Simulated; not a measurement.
I on the 1x1 (0001) surface of hexagonal WC (cut with top plane W), one in a 1x1 cell, energies for each (7.4 Å²). Energies are against ½ I2(g), without zero-point or thermal terms; each row is named by its start.

Host crystal: hexagonal WC, a metal or without a clear band gap (PBE).

Method: PBE (plane waves to 420 eV, PAW).

Slab: 8 atoms, 8.4 Å thick at the start under the adsorbate (thin: gaps and levels are the slab's own); k 12x12x1, smearing 0.1 eV, dipole-corrected; 3 atoms held, the rest relaxed; each run with such symmetry as its start has; no spin, no spin-orbit, no U, no dispersion correction.

A negative adsorption energy means that the adsorbate is more stable on the surface than in its reference. Heights count from the host atoms within 0.3 Å of the top one.

| starting site | E_ads (eV) | height (Å) | nearest host atom (Å) | bonded to | Δ work function (eV) | lateral drift (Å) |
|---|---|---|---|---|---|---|
| top W | 0.53 | 2.82 | W 2.82 | W | -1.53 | 0.0 |
| over C at depth 1.4 Å (the adsorbate is not bonded to the surface) | 0.92 | 4.40 | W 4.72 | none within bonding distance | -0.72 | 0.0 |
| hollow W-W-W | 1.04 | 2.59 | W 3.09 | 3 W | -1.68 | 0.0 |
| bridge W-W (span 2.9 Å) | 1.01 | 2.92 | W 3.28 | 2 W | -1.29 | 0.3 |
